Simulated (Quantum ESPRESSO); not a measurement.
**Quantum ESPRESSO run on Y2W2O9 (P-1, 26 atoms in the cell): self-consistent single point**

Level of theory: PBEsol, GBRV 1.5 ultrasoft (PBESOL) pseudopotentials (plane waves; Quantum ESPRESSO 7.5).

Input as run:

```fortran
&control
    calculation = 'scf'
    prefix = 'y2w2o9'
    outdir = './tmp/'
    pseudo_dir = './'
    tprnfor = .true.
    tstress = .true.
/
&system
    ibrav = 0
    nat = 26
    ntyp = 3
    ecutwfc = 40
    ecutrho = 320
    occupations = 'smearing'
    smearing = 'gauss'
    degauss = 0.000734986
/
&electrons
    conv_thr = 1e-10
/
ATOMIC_SPECIES
Y     88.9058  y_pbesol_v1.4.uspp.F.UPF
W    183.8400  w_pbesol_v1.2.uspp.F.UPF
O     15.9990  o_pbesol_v1.2.uspp.F.UPF
CELL_PARAMETERS angstrom
   6.735110000     0.000000000     0.000000000
   0.916357000     7.069760000     0.000000000
   0.735001000     2.385272000     7.035617000
ATOMIC_POSITIONS bohr
Y     2.614641500    4.170736619    2.041374065
Y    13.233486172   13.696684360   11.254015183
Y     8.850949580    5.523363306    4.985638014
Y     6.997178093   12.344057674    8.309751234
W     4.754626142   10.080323702    0.721939636
W    11.093501531    7.787097278   12.573449612
W    12.585353301   12.253364425    4.896027090
W     3.262774372    5.614056554    8.399362157
O     6.851110244    3.567302177    1.241124586
O     8.997017429   14.300118803   12.054264661
O    11.268267017    1.912089101    2.888157406
O     4.579860656   15.955331879   10.407231841
O    11.280286049    6.149654098    1.212007684
O     4.567841624   11.717766882   12.083381564
O     5.399479395    7.834611891    3.288747484
O    10.448648278   10.032809088   10.006641763
O    13.708573889   10.503598769    1.866007881
O     2.139553784    7.363822210   11.429381367
O     5.158328477   13.228281237    2.088838605
O    10.689799196    4.639139742   11.206550643
O     4.791620109    3.238139667    6.075195163
O    11.056507564   14.629281313    7.220194085
O     9.699329453   10.293424622    5.071659183
O     6.148798220    7.573996357    8.223730065
O    13.356176383    6.177354685    6.214796750
O     2.491951290   11.690066295    7.080592498
K_POINTS automatic
2 2 2  0 0 0
```

Output, abridged:

```
     Message from routine setup:
     using ibrav=0 with symmetry is DISCOURAGED, use correct ibrav instead
     G-vector sticks info
     --------------------
     sticks:   dense  smooth     PW     G-vecs:    dense   smooth      PW
     Sum        4335    2163    607               218603    77271   11347

     bravais-lattice index     =            0
     lattice parameter (alat)  =      12.7275  a.u.
     unit-cell volume          =    2260.7272 (a.u.)^3
     number of atoms/cell      =           26
     number of atomic types    =            3
     number of electrons       =       208.00
     number of Kohn-Sham states=          125
     kinetic-energy cutoff     =      40.0000  Ry
     charge density cutoff     =     320.0000  Ry
     scf convergence threshold =      1.0E-10
     mixing beta               =       0.7000
     number of iterations used =            8  plain     mixing
     Exchange-correlation= SLA  PW   PSX  PSC
                           (   1   4  10   8   0   0   0)

     crystal axes: (cart. coord. in units of alat)
               a(1) = (   1.000000   0.000000   0.000000 )
               a(2) = (   0.136057   1.049687   0.000000 )
               a(3) = (   0.109130   0.354155   1.044618 )

     reciprocal axes: (cart. coord. in units 2 pi/alat)
               b(1) = (  1.000000 -0.129616 -0.060525 )
               b(2) = (  0.000000  0.952665 -0.322980 )
               b(3) = (  0.000000  0.000000  0.957288 )

     ./y_pbesol_v1.4.uspp.F.UPF
     Pseudo is Ultrasoft + core correction, Zval = 11.0
     Using radial grid of  885 points,  6 beta functions with:
     Q(r) pseudized with  8 coefficients,  rinner =    1.200   1.200   1.200
                                                       1.200   1.200

     ./w_pbesol_v1.2.uspp.F.UPF
     Pseudo is Ultrasoft + core correction, Zval = 14.0
     Using radial grid of  923 points,  8 beta functions with:
   [... lines left out ...]
        24        O      tau(  24) = (   0.4831107   0.5950885   0.6461380  )
        25        O      tau(  25) = (   1.0493940   0.4853544   0.4882962  )
        26        O      tau(  26) = (   0.1957925   0.9184878   0.5563218  )

     number of k points=     8  Gaussian smearing, width (Ry)=  0.0007
                       cart. coord. in units 2pi/alat
        k(    1) = (   0.0000000   0.0000000   0.0000000), wk =   0.2500000
        k(    2) = (   0.0000000   0.0000000  -0.4786439), wk =   0.2500000
        k(    3) = (   0.0000000  -0.4763323   0.1614900), wk =   0.2500000
        k(    4) = (   0.0000000  -0.4763323  -0.3171538), wk =   0.2500000
        k(    5) = (  -0.5000000   0.0648082   0.0302625), wk =   0.2500000
        k(    6) = (  -0.5000000   0.0648082  -0.4483814), wk =   0.2500000
        k(    7) = (  -0.5000000  -0.4115241   0.1917525), wk =   0.2500000
        k(    8) = (  -0.5000000  -0.4115241  -0.2868913), wk =   0.2500000

     Dense  grid:   218603 G-vectors     FFT dimensions: (  75,  80,  81)

     Smooth grid:    77271 G-vectors     FFT dimensions: (  54,  60,  60)

     Initial potential from superposition of free atoms

     starting charge     207.5822, renormalised to     208.0000

     negative rho (up, down):  2.474E-01 0.000E+00
     Self-consistent Calculation

     iteration #  1     ecut=    40.00 Ry     beta= 0.70
     Davidson diagonalization with overlap
     ethr =  1.00E-02,  avg # of iterations =  2.0

     negative rho (up, down):  2.424E-01 0.000E+00

     total energy              =   -1583.63503554 Ry
     estimated scf accuracy    <      10.59266539 Ry

     iteration #  2     ecut=    40.00 Ry     beta= 0.70
     Davidson diagonalization with overlap
     ethr =  5.09E-03,  avg # of iterations =  5.0

     negative rho (up, down):  2.571E-01 0.000E+00

     total energy              =   -1578.39702382 Ry
     estimated scf accuracy    <      64.09698465 Ry

     iteration #  3     ecut=    40.00 Ry     beta= 0.70
     Davidson diagonalization with overlap
     ethr =  5.09E-03,  avg # of iterations =  3.1

     negative rho (up, down):  2.543E-01 0.000E+00

     total energy              =   -1589.18704257 Ry
     estimated scf accuracy    <       3.02397411 Ry

   [... 16 blocks of this kind left out ...]

     iteration # 20     ecut=    40.00 Ry     beta= 0.70
     Davidson diagonalization with overlap
     ethr =  1.57E-13,  avg # of iterations =  2.0

     negative rho (up, down):  2.523E-01 0.000E+00

     total energy              =   -1589.52826605 Ry
     estimated scf accuracy    <          1.6E-10 Ry

     iteration # 21     ecut=    40.00 Ry     beta= 0.70
     Davidson diagonalization with overlap
     ethr =  1.00E-13,  avg # of iterations =  2.0

     negative rho (up, down):  2.523E-01 0.000E+00
     End of self-consistent calculation

          k = 0.0000 0.0000 0.0000 (  9657 PWs)   bands (ev):

   -66.0189 -66.0189 -65.6566 -65.6566 -32.3195 -32.3157 -31.6445 -31.6386
   -30.3449 -30.3440 -30.2677 -30.2662 -30.2424 -30.2421 -30.0021 -30.0019
   -29.9301 -29.9295 -29.8702 -29.8701 -12.5318 -12.5088 -12.4884 -12.4468
   -12.4304 -12.3019 -11.9175 -11.9051 -11.8767 -11.8765 -11.8258 -11.7177
    -9.3077  -8.6814  -8.5097  -8.2838  -8.1875  -8.1320  -8.0143  -7.8842
    -7.8085  -7.7664  -7.7167  -7.7040  -7.6834  -7.5779  -7.4352  -7.3360
    -6.8466  -6.7911   3.1975   3.2462   3.4167   3.4453   3.4967   3.5170
     3.5674   3.8503   4.0150   4.1033   4.2310   4.3261   4.4869   4.4875
     4.5681   4.6366   4.6892   4.8953   4.8976   5.0658   5.1068   5.3047
     5.5892   5.6214   5.6901   5.8170   5.9743   5.9933   6.2541   6.3396
     6.3796   6.4789   6.5603   6.8006   6.8108   6.8629   6.8804   7.1561
     7.1602   7.2821   7.2923   7.4444   7.4588   7.5118   7.5349   7.6629
     7.7646   7.8014   8.0109   8.0317   8.0445   8.0652   8.2872   8.5088
    11.3373  11.5904  11.7211  11.9269  12.0831  12.1147  12.4730  12.4797
    12.5436  12.9541  13.0053  13.1889  13.5710  13.6715  13.8731  14.2581
    14.3593  14.4594  14.7546  14.9114  15.0032

          k = 0.0000 0.0000-0.4786 (  9682 PWs)   bands (ev):

   -66.0189 -66.0189 -65.6566 -65.6566 -32.3195 -32.3157 -31.6447 -31.6387
   -30.3449 -30.3439 -30.2678 -30.2665 -30.2422 -30.2422 -30.0024 -30.0023
   -29.9303 -29.9294 -29.8702 -29.8699 -12.5290 -12.5265 -12.4816 -12.4587
   -12.4084 -12.3024 -11.9381 -11.9135 -11.8923 -11.8839 -11.8285 -11.7223
    -8.9494  -8.8382  -8.4542  -8.3510  -8.2654  -8.1769  -7.9408  -7.8856
    -7.8259  -7.7754  -7.7286  -7.7260  -7.6041  -7.5654  -7.4860  -7.3988
    -6.8601  -6.7901   3.1035   3.3197   3.3681   3.3853   3.4320   3.5851
     3.7827   3.8153   3.8870   3.9567   4.2742   4.3726   4.4032   4.4930
     4.6923   4.7037   4.7420   4.9698   5.1269   5.2030   5.2381   5.4048
     5.4642   5.5338   5.6619   5.7076   5.9380   5.9622   6.0919   6.2889
   [... lines left out ...]
     the Fermi energy is    10.1237 ev
!    total energy              =   -1589.52826605 Ry
   [... lines left out ...]

     negative rho (up, down):  2.523E-01 0.000E+00

     Forces acting on atoms (cartesian axes, Ry/au):

     atom    1 type  1   force =    -0.00202948    0.00255957   -0.00332576
     atom    2 type  1   force =     0.00202948   -0.00255957    0.00332576
     atom    3 type  1   force =    -0.00365227   -0.00086984   -0.00942835
     atom    4 type  1   force =     0.00365227    0.00086984    0.00942835
     atom    5 type  2   force =     0.02423125   -0.00710896    0.01167105
     atom    6 type  2   force =    -0.02423125    0.00710896   -0.01167105
   [... 15 lines left out ...]
     atom   22 type  3   force =     0.00678533   -0.01611330   -0.01493687
     atom   23 type  3   force =     0.02861465    0.01972023    0.00097348
     atom   24 type  3   force =    -0.02861465   -0.01972023   -0.00097348
     atom   25 type  3   force =     0.02870092   -0.00867233    0.02264951
     atom   26 type  3   force =    -0.02870092    0.00867233   -0.02264951

     Total force =     0.134449     Total SCF correction =     0.000008

     negative rho (up, down):  2.523E-01 0.000E+00
          total   stress  (Ry/bohr**3)                   (kbar)     P=     -110.09
  -0.00073434  -0.00001045   0.00003213         -108.03       -1.54        4.73
  -0.00001045  -0.00075289  -0.00003520           -1.54     -110.75       -5.18
   0.00003213  -0.00003520  -0.00075788            4.73       -5.18     -111.49

   JOB DONE.
```

The run converged in 21 iterations.

The starting cell comes from a database of computed structures (which also holds hypothetical and non-ambient phases and stackings), without a prior relaxation at this level. With a pressure of about -11 GPa the cell is away from its equilibrium volume at this level.

Cost on one core of a shared machine: roughly 10 min.
